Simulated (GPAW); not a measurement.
# How a calculation on MgH₂ (P4_2/mnm, 6 atoms in the cell) responds to its settings

```yaml
crystal:
  lattice:
    - [4.48833, 0.00000, 0.00000]
    - [0.00000, 4.48833, 0.00000]
    - [0.00000, 0.00000, 3.00032]
  atoms:
    - { symbol: Mg, position: [0.50000, 0.50000, 0.50000] }
    - { symbol: Mg, position: [0.00000, 0.00000, 0.00000] }
    - { symbol: H, position: [0.69557, 0.69557, 0.00000] }
    - { symbol: H, position: [0.30443, 0.30443, 0.00000] }
    - { symbol: H, position: [0.80443, 0.19557, 0.50000] }
    - { symbol: H, position: [0.19557, 0.80443, 0.50000] }
```

Base run A: GPAW with PBE, GPAW PAW datasets PBE (gpaw-data 1.0.1), self-consistent single point.

Its settings: mode = pw; ecut = 850 eV; xc = PBE; kpts = 5 5 7; mesh shift (steps) = 0 0 0; occupations.name = fixed-uniform; nbands = -4; convergence.density = 1e-05 e/electron; convergence.bands = -2; symmetry.symmorphic = false; symmetry.tolerance = 0.0005; maxiter = 150.

The starting cell comes from a database of computed structures (which also holds hypothetical and non-ambient phases and stackings), without a prior relaxation at this level. Its lattice was rescaled by a random factor within 2.5 % of one.

Runs:
- B: xc: PBE → LDA; potentials: GPAW PAW datasets LDA (gpaw-data 1.0.1) [LDA (Perdew-Wang 92)]
- C: xc: PBE → PBEsol; potentials: GPAW PAW datasets PBEsol (made by gpaw-setup) [PBEsol]
- D: xc: PBE → RPBE; potentials: GPAW PAW datasets RPBE (gpaw-data 1.0.1) [RPBE]
- E: xc: PBE → revPBE; potentials: GPAW PAW datasets revPBE (gpaw-data 1.0.1) [revPBE]
- F: xc: PBE → BLYP; potentials: GPAW PAW datasets BLYP (made by gpaw-setup) [BLYP]
- G: xc: PBE → MGGA_X_R2SCAN+MGGA_C_R2SCAN [r2SCAN]
- H: xc: PBE → PW91; potentials: GPAW PAW datasets PW91 (made by gpaw-setup) [PW91]
- I: xc: PBE → vdW-DF2 (libvdwxc) [vdW-DF2]
- J: xc: PBE → vdW-DF-cx (libvdwxc) [vdW-DF-cx]

```csv
run,pressure (GPa),largest force (eV/Å),gap on the mesh (eV)
A,0.80,0.005,3.977
B,-1.81,0.001,3.624
C,-0.02,0.004,(withheld)
D,2.49,0.007,4.152
E,(withheld),0.007,4.111
F,1.19,0.001,(withheld)
G,0.02,0.009,4.594
H,0.63,0.003,3.985
I,1.20,0.021,4.565
J,1.40,0.021,4.052
```

Problem. What belongs in the gaps?

Solution. 
- C, gap on the mesh (eV): 3.743
- E, pressure (GPa): 2.17
- F, gap on the mesh (eV): 4.321
